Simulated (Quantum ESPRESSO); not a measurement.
A user runs Quantum ESPRESSO on Zn6Ge3La2 (P-62m, 11 atoms in the cell) and asks whether the run is sound. The aim is a self-consistent single point with DFT, PBEsol, plane waves, GBRV 1.5 ultrasoft (PBESOL) pseudopotentials.

Input as run:

```fortran
&control
 calculation = 'scf',
 prefix = 'pwscf',
 outdir = './tmp',
 pseudo_dir = './',
 tprnfor = .true.,
 tstress = .true.,
/
&system
 ibrav = 4,
 celldm(1) = 14.5675211503,
 celldm(3) = 0.538293883075,
 nat = 11,
 ntyp = 3,
 ecutwfc = 50,
 ecutrho = 250,
 occupations = 'smearing',
 smearing = 'cold',
 degauss = 0.0073499,
/
&electrons
 conv_thr = 1.0d-9,
 mixing_beta = 0.7,
/
ATOMIC_SPECIES
Zn    65.3800  zn_pbesol_v1.uspp.F.UPF
Ge    72.6300  ge_pbesol_v1.4.uspp.F.UPF
La   138.9055  la_pbesol_v1.uspp.F.UPF
ATOMIC_POSITIONS crystal
Zn    0.1880500000    0.0000000000    0.0000000000
Zn    0.8119500000    0.8119500000    0.0000000000
Zn    0.0000000000    0.1880500000    0.0000000000
Ge    0.3775500000    0.0000000000    0.5000000000
Ge    0.6224500000    0.6224500000    0.5000000000
Ge    0.0000000000    0.3775500000    0.5000000000
La    0.3333333333    0.6666666667    0.0000000000
La    0.6666666667    0.3333333333    0.0000000000
Zn    0.7089500000    0.0000000000    0.5000000000
Zn    0.2910500000    0.2910500000    0.5000000000
Zn    0.0000000000    0.7089500000    0.5000000000
K_POINTS automatic
1 1 1  0 0 0
```

Output (repeated stretches shortened):

```
     G-vector sticks info
     --------------------
     sticks:   dense  smooth     PW     G-vecs:    dense   smooth      PW
     Sum        3643    2917    745                96201    68879    8561

     bravais-lattice index     =            4
     lattice parameter (alat)  =      14.5675  a.u.
   [... lines left out ...]
         4        Ge     tau(   4) = (   0.3775500   0.0000000   0.2691469  )
         5        Ge     tau(   5) = (   0.3112250   0.5390575   0.2691469  )
         6        Ge     tau(   6) = (  -0.1887750   0.3269679   0.2691469  )
         7        La     tau(   7) = (  -0.0000000   0.5773503   0.0000000  )
         8        La     tau(   8) = (   0.5000000   0.2886751   0.0000000  )
         9        Zn     tau(   9) = (   0.7089500   0.0000000   0.2691469  )
        10        Zn     tau(  10) = (   0.1455250   0.2520567   0.2691469  )
        11        Zn     tau(  11) = (  -0.3544750   0.6139687   0.2691469  )

     number of k points=     1  Marzari-Vanderbilt smearing, width (Ry)=  0.0073
                       cart. coord. in units 2pi/alat
        k(    1) = (   0.0000000   0.0000000   0.0000000), wk =   2.0000000

     Dense  grid:    96201 G-vectors     FFT dimensions: (  75,  75,  40)

     Smooth grid:    68879 G-vectors     FFT dimensions: (  72,  72,  36)

     Initial potential from superposition of free atoms

     starting charge     183.9380, renormalised to     184.0000

     negative rho (up, down):  1.536E-01 0.000E+00
     Self-consistent Calculation

     iteration #  1     ecut=    50.00 Ry     beta= 0.70

     negative rho (up, down):  1.693E-03 0.000E+00

     total energy              =   -3607.82896219 Ry
     estimated scf accuracy    <       4.33251040 Ry

     iteration #  2     ecut=    50.00 Ry     beta= 0.70

     negative rho (up, down):  1.177E-02 0.000E+00

     total energy              =   -3607.36797222 Ry
     estimated scf accuracy    <      29.94325107 Ry

     iteration #  3     ecut=    50.00 Ry     beta= 0.70

     negative rho (up, down):  2.818E-02 0.000E+00

     total energy              =   -3610.93839062 Ry
     estimated scf accuracy    <       0.98367198 Ry

   [... 8 blocks of this kind left out ...]

     iteration # 12     ecut=    50.00 Ry     beta= 0.70

     negative rho (up, down):  8.514E-02 0.000E+00

     total energy              =   -3610.96764903 Ry
     estimated scf accuracy    <          3.8E-09 Ry

     iteration # 13     ecut=    50.00 Ry     beta= 0.70

     negative rho (up, down):  8.514E-02 0.000E+00
     End of self-consistent calculation

   [... 11 lines left out ...]

     the Fermi energy is    13.1745 ev

!    total energy              =   -3610.96764903 Ry
     estimated scf accuracy    <          3.1E-10 Ry
     smearing contrib. (-TS)   =      -0.00588206 Ry
     internal energy E=F+TS    =   -3610.96176697 Ry

     convergence has been achieved in  13 iterations

     negative rho (up, down):  8.514E-02 0.000E+00

     Forces acting on atoms (cartesian axes, Ry/au):

     atom    1 type  1   force =     0.03087758    0.00000000   -0.00000000
     atom    2 type  1   force =    -0.01543879   -0.02674077    0.00000000
     atom    3 type  1   force =    -0.01543879    0.02674077    0.00000000
   [... lines left out ...]
     Total force =     0.067552     Total SCF correction =     0.000018
   [... lines left out ...]

     negative rho (up, down):  8.514E-02 0.000E+00
          total   stress  (Ry/bohr**3)                   (kbar)     P=       37.53
  -0.00008687   0.00000000   0.00000000          -12.78        0.00        0.00
   0.00000000  -0.00008687   0.00000000            0.00      -12.78        0.00
   0.00000000   0.00000000   0.00093910            0.00        0.00      138.15

   JOB DONE.
```

Q: Can these results be used? Check the input.

A: The run is not sound. The fault is a single k-point for a small metallic cell. One k-point cannot sample the Fermi surface of a small cell. To fix it, use a converged k-point mesh. The run converged in 13 iterations without an error; against the sound input the free energy goes up by 991 meV/atom, the pressure goes from -3.90 to 3.75 GPa and the largest force goes from 0.061 to 0.794 eV/Å.

A better input, as a first step towards a converged mesh, differs in this line (denser meshes must still be compared):
```diff
-1 1 1  0 0 0
+2 2 3  0 0 0
```

With that input, the run converged in 11 iterations: free energy E − TS -49140.6156 eV; Fermi level (on the code's own zero) 12.45 eV; pressure -3.90 GPa; largest force (vector length) 0.061 eV/Å (DFT, PBEsol, plane waves, GBRV 1.5 ultrasoft (PBESOL) pseudopotentials).

On the sound input: the starting cell comes from a database of published, mostly measured structures (it also holds non-ambient and calculated ones), without a prior relaxation at this level. Without a gap this mesh is still coarse (it stands for a supercell whose shortest vector is 12 Å), and no denser one was run. So the pressure of about -4 GPa may come partly from the mesh and partly from a cell away from its equilibrium volume at this level, and the differences from the single k-point are rough.
